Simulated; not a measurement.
Starting structure for the (110) surface of zinc-blende GaAs in its 1x1 cell (cut with top plane As + Ga, bottom plane As + Ga).

```xyz
10
Lattice="4.0628 0.0000 0.0000 0.0000 5.7457 0.0000 0.0000 0.0000 27.5000" Properties=species:S:1:pos:R:3 pbc="T T T"
As     0.0000     4.3092     9.6872
Ga     2.0314     2.8728     9.6872
As     2.0314     1.4364    11.7186
Ga     0.0000     0.0000    11.7186
As     0.0000     4.3092    13.7500
Ga     2.0314     2.8728    13.7500
As     2.0314     1.4364    15.7814
Ga     0.0000     0.0000    15.7814
As     0.0000     4.3092    17.8128
Ga     2.0314     2.8728    17.8128
```

Calculation: PBE (plane waves to 420 eV, PAW).

Model: 10-atom slab, As5Ga5, 8.1 Å thick at the start (thin: gaps and levels are the slab's own), 6x4x1 mesh, Fermi-Dirac 0.025 eV, dipole correction, all atoms relaxed; held to the start's symmetry, so lower structures may exist; no spin, no spin-orbit, no U.

**Question.** Which atoms move most when this structure relaxes, how far, and what energy is gained?

**Answer.** the energy falls by 1.39 eV. Moves over a fifth of the largest (Å, atoms counted from 1):

| atom | Δx | Δy | Δz |
|---|---|---|---|
| Ga2 | 0.00 | 0.30 | 0.45 |
| Ga10 | 0.00 | 0.30 | -0.45 |
| As1 | 0.00 | 0.07 | -0.23 |
| As9 | 0.00 | 0.07 | 0.23 |
| Ga4 | 0.00 | -0.14 | -0.07 |
| Ga8 | 0.00 | -0.14 | 0.07 |
| As3 | 0.00 | -0.13 | 0.01 |
| As7 | 0.00 | -0.13 | -0.01 |

Path of the relaxation:

| step | E − E_final (eV) |
|---|---|
| 1 | 1.392 |
| 2 | 0.464 |
| 3 | 0.079 |
| 4 | 0.004 |
| 5 | 0.000 |
| 6 | 0.000 |
